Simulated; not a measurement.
## fcc Al (1 1 1) on wurtzite GaN (0 0 1), 1 Cs added to 3 surface sites at each interface (film strained to the substrate, faces as cut)

A periodic stack without vacuum, fcc Al (1 1 1) on wurtzite GaN (0 0 1), 1 Cs added to 3 surface sites at each interface (film strained to the substrate, faces as cut): substrate slab Ga18N18, film Al16Cs2, surface cells [[-1, 1], [-1, -2]] and [[0, -2], [2, 0]], film strained by -2.5 and -2.5 %, faces Ga/N and Al/Al as cut (like faces can put a slab off its formula).

The start was prepared with a machine-learned potential, and the result is one local minimum, with the in-plane cell held and forces under 0.04 eV/Å; the film can end far from its bulk form. Here the substrate's N face has changed too: two of its three outermost N atoms have left it and paired into an N₂ molecule, which lies between the GaN and the Al film beside the Cs. The smaller gap and most of the Cs–N contacts below are counted to this molecule, not to an intact N face.

Computed with PBE (plane waves to 420 eV, PAW). Scalar-relativistic, without spin–orbit coupling; the runs are not spin-polarised; PBE gaps are too small against experiment. Its k-point mesh 6×6×1, Fermi–Dirac width 0.05 eV.

The interface area is 26.9 Å², the period is 34.84 Å and the gaps between the outermost planes at the two interfaces is 0.59 and 3.19 Å. The Cs–N contacts across the interfaces within 1.22 times the sum of covalent radii comes out as 7, mean 3.37 Å and the Cs–Ga contacts across the interfaces within 1.22 times the sum of covalent radii comes out as 6, mean 4.07 Å. The estimate of the barrier comes out as withheld, since the two interfaces are unlike and the slope of the mean potential energy in the substrate is +6.3 MV/cm × e.

```
CELL_PARAMETERS angstrom
      5.57415     0.00070    -0.06836
     -2.78675     4.82675     0.11194
      0.51207    -1.33469    34.81479
ATOMIC_POSITIONS crystal
  Ga 0.01498 0.35348 0.05287
  Ga 0.34986 0.02329 0.05290
  Ga 0.68035 0.68831 0.05275
  Ga 0.35331 0.36731 0.12896
  Ga 0.68653 0.03368 0.12896
  Ga 0.01983 0.70043 0.12875
  N  0.01862 0.36353 0.11018
  N  0.35255 0.03142 0.11019
  N  0.68481 0.69746 0.11012
  N  0.35696 0.37632 0.18535
  N  0.69012 0.04262 0.18535
  N  0.02369 0.70944 0.18522
  Ga 0.02457 0.37903 0.20421
  Ga 0.35803 0.04594 0.20421
  Ga 0.69187 0.71249 0.20423
  Ga 0.36312 0.39254 0.27955
  Ga 0.69507 0.05645 0.27955
  Ga 0.03120 0.72449 0.27958
  N  0.02773 0.38737 0.26056
  N  0.36182 0.05554 0.26056
  N  0.69611 0.72146 0.26057
  N  0.36687 0.40469 0.33588
  N  0.69567 0.06228 0.33588
  N  0.03810 0.73350 0.33589
  Ga 0.02743 0.39578 0.35500
  Ga 0.36810 0.07729 0.35500
  Ga 0.70886 0.73658 0.35499
  Ga 0.37312 0.45217 0.43025
  Ga 0.66956 0.04496 0.43023
  Ga 0.07678 0.74860 0.43023
  N  0.01159 0.38531 0.41133
  N  0.37198 0.10587 0.41133
  N  0.73212 0.74546 0.41132
  N  0.37558 0.75447 0.46715
  N  0.71370 0.42611 0.49964
  N  0.71650 0.43205 0.53163
  Al 0.97693 0.72809 0.65521
  Al 0.47768 0.72803 0.65650
  Al 0.97698 0.22786 0.65418
  Al 0.47680 0.22800 0.65475
  Al 0.31416 0.40344 0.72308
  Al 0.81485 0.40423 0.72318
  Al 0.31513 0.90560 0.72367
  Al 0.81600 0.90592 0.72359
  Al 0.65278 0.08190 0.79179
  Al 0.15413 0.08419 0.79107
  Al 0.65080 0.58065 0.79081
  Al 0.15382 0.58091 0.79077
  Al 0.99046 0.75917 0.85675
  Al 0.49081 0.75863 0.86023
  Al 0.99112 0.25847 0.86001
  Al 0.49086 0.25868 0.86052
  Cs 0.38443 0.76797 0.54852
  Cs 0.01697 0.67626 0.96109
```
